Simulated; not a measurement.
# C: response to strain

Start from C in the diamond structure (space group Fd-3m, No. 227; a = 3.560 Å). Axes: x, y, z lie along the cube axes.

Strains are applied to the cell and any free atomic positions relax.

Calculations: r2SCAN, PAW, 500 eV (without spin-orbit coupling).

Candidates:
(a) uniaxial strain ε_zz = +3.00 %
(b) uniaxial strain ε_zz = +2.50 %
(c) uniaxial strain ε_zz = +0.50 %
(d) uniaxial strain ε_zz = +1.50 %

Notes on the quantities. energy relative to the base: free energy F.

Q: Order them by energy relative to the base, highest first.

A: (a) uniaxial strain ε_zz = +3.00 % (+17 meV/atom), (b) uniaxial strain ε_zz = +2.50 % (+12 meV/atom), (d) uniaxial strain ε_zz = +1.50 % (+4.3 meV/atom), (c) uniaxial strain ε_zz = +0.50 % (+0.5 meV/atom)

Stability against distortions was not tested.
